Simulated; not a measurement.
# Response to strain in YN

Take YN in the rock salt structure (space group Fm-3m, No. 225) as the base.

```
CELL_PARAMETERS angstrom
      0.00000     2.42806     2.42806
      2.42806     0.00000     2.42806
      2.42806     2.42806     0.00000
ATOMIC_POSITIONS crystal
  Y  0.50000 0.50000 0.50000
  N  0.00000 0.00000 0.00000
```

Strains are applied to the cell and any free atomic positions relax.

All numbers come from plane-wave PAW DFT at the PBEsol level (unnamed code 420 eV), no spin-orbit coupling.

Notes on the quantities. energy relative to the base: free energy F.

```csv
isotropic strain (%),energy relative to the base (meV/atom)
-0.76,4.1
0,0.0
1.64,?
1.9,23.4
2.2,31.0
3.85,90.3
```

### Question
Fit ΔE = Aε² + Bε³ (ε in %) to the rows shown and predict the withheld row.

### Answer
Least squares on the printed values gives A = 6.85 and B = -0.20 meV/atom (largest residual 0.1 meV/atom); this predicts 17.5 meV/atom, and the run gives 17.6 meV/atom, in agreement.

Stability against distortions was not tested. The base started in Pnma and relaxed to Fm-3m at this level. All final runs are without spin polarisation.
